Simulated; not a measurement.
Consider MoTe2 in the 2H-MoS2 type structure (space group P6_3/mmc, No. 194; a = 3.497 Å, c = 13.696 Å; layered, stacked along the Cartesian z axis).

One thing is altered: a free-standing slab of 2 layers (6 atoms, 3 a layer) is cut normal to the stacking axis, with 15 Å of vacuum and the in-plane cell relaxed.

Levels (PAW): PBE-D3(BJ) (420 eV, spin-orbit coupling left out); r2SCAN (500 eV, scalar-relativistic without spin-orbit coupling); HSE06 (420 eV, without spin-orbit coupling); PBE+SOC (420 eV, spin-orbit coupling included).

One geometry, relaxed with PBE-D3(BJ), under each level:

The valence-band top lists the three highest levels at Γ (Kramers pairs under SOC), from the VBM.

```json
[
 {"level": "PBE-D3(BJ)", "band gap": "0.83 eV", "lowest conduction level above the VBM at special points": "K 1.03 eV; M 1.32 eV; Γ 2.94 eV", "valence-band top at Γ": "0.00, -0.88, -0.97 eV"},
 {"level": "r2SCAN", "band gap": "0.95 eV", "lowest conduction level above the VBM at special points": "K 1.14 eV; M 1.43 eV; Γ 3.08 eV", "valence-band top at Γ": "–"},
 {"level": "HSE06", "band gap": "1.25 eV", "lowest conduction level above the VBM at special points": "K 1.49 eV; M 1.81 eV; Γ 3.54 eV", "valence-band top at Γ": "–"},
 {"level": "PBE+SOC", "band gap": "0.83 eV", "lowest conduction level above the VBM at special points": "K 1.01 eV; M 1.31 eV; Γ 2.60 eV", "valence-band top at Γ": "0.00, -0.82, -0.86 eV"}
]
```

Single points use the geometry relaxed with PBE-D3(BJ). HSE06 was sampled on its mesh, a few special points and the semilocal edge points, so its gap is an upper bound. The spin-orbit shifts are approximate. With Te present, leaving out spin-orbit coupling can change the band edges. Stability against distortions was not tested. The D3 term's C6 switches between coordination references near this geometry, which can add small steps to energies. Labels are those of the standard path for the cell's own space group.
